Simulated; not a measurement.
Reference: MgTe (F-43m), PBEsol, rigid bands (plane waves, PAW, scalar-relativistic); axes and stresses refer to this cell.

```xyz
2
Lattice="0.0000 3.2194 3.2194 3.2194 0.0000 3.2194 3.2194 3.2194 0.0000" Properties=species:S:1:pos:R:3 pbc="T T T"
Mg     0.0000     0.0000     0.0000
Te     4.8291     4.8291     4.8291
```

band gap: 2.35 eV
Seebeck coefficient, p-type 1e19 cm⁻³: 448 μV/K
hole conductivity mass: 0.95 mₑ

Question: Change: spin-orbit coupling switched on. What happens to band gap, Seebeck coefficient, p-type 1e19 cm⁻³, hole conductivity mass?

Answer: band gap drops to 2.08 eV; Seebeck coefficient, p-type 1e19 cm⁻³ drops to 351 μV/K; hole conductivity mass moves little, to 0.97 mₑ.

Masses are for dilute carriers at 300 K, harmonic means over directions unless an axis is named. Seebeck coefficients are for the stated density at 300 K, with one relaxation time for all states and whether or not that doping can be reached. Spin-orbit coupling is left out unless a row names it; without it the gap and masses of crystals with these elements can be far off. 

MgTe (F-43m) is not the form stable at room temperature and pressure; it is a metastable, high-pressure, high- or low-temperature or hypothetical form.
